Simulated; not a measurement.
We consider antifluorite Li2S, described by r²SCAN-D4 (PAW).

Run with plane-wave cutoff 560 eV, 10×10×10 k mesh, Fermi–Dirac smearing 0.01 eV, scalar-relativistic PAW data made under PBE.

Cell (relaxed at this level):

```cif
data_Li2S
_chemical_formula_sum 'Li2 S1'
_space_group_name_H-M_alt 'P 1'
_space_group_IT_number 1
_cell_length_a 4.00990
_cell_length_b 4.00990
_cell_length_c 4.00990
_cell_angle_alpha 60.000
_cell_angle_beta 60.000
_cell_angle_gamma 60.000
loop_
_space_group_symop_operation_xyz
  'x, y, z'
loop_
_atom_site_label
_atom_site_type_symbol
_atom_site_fract_x
_atom_site_fract_y
_atom_site_fract_z
_atom_site_occupancy
Li1 Li 0.25000 0.25000 0.25000 1
Li2 Li 0.75000 0.75000 0.75000 1
S1 S 0.00000 0.00000 0.00000 1
```

Problem. What does this level give for the bulk modulus B0, band gap, smallest direct gap on the k points sampled and pressure derivative B′ of the bulk modulus?

Solution. 
- bulk modulus B0 = 43.2 GPa
- band gap = 3.87 eV (indirect)
- smallest direct gap on the k points sampled = 5.02 eV
- pressure derivative B′ of the bulk modulus = 3.9

Computed values are for the static lattice.

Cost on a shared machine: roughly 70 core-seconds.

The program is an electronic-structure code.
